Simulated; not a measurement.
## TiB2: point defects

Consider a 30-atom supercell of TiB2 (space group P6/mmm, No. 191; a = 3.017 Å, c = 3.185 Å) at its relaxed geometry.

One neutral defect a cell, atoms relaxed at fixed cell.

Level of theory: PBEsol, PAW, 420 eV (no SOC).

| variant | largest displacement of a host atom from its site in the perfect cell | pressure |
|---|---|---|
| perfect supercell | – | 0.0 GPa |
| B on a Ti site (antisite; the B atom, not counted as a host atom, itself relaxes far off the site's centre, within the Ti plane) | 0.10 Å | -0.9 GPa |
| Ca on a Ti site | 0.06 Å | 8.2 GPa |
| B interstitial (started 1.53 Å from the nearest host atom) | 0.33 Å | 9.6 GPa |

In so small a cell the defect repeats every few ångströms: this is an ordered compound, not a dilute defect. The mesh was chosen for an insulator and is coarse for the gapless case. The final runs are not spin-polarised.
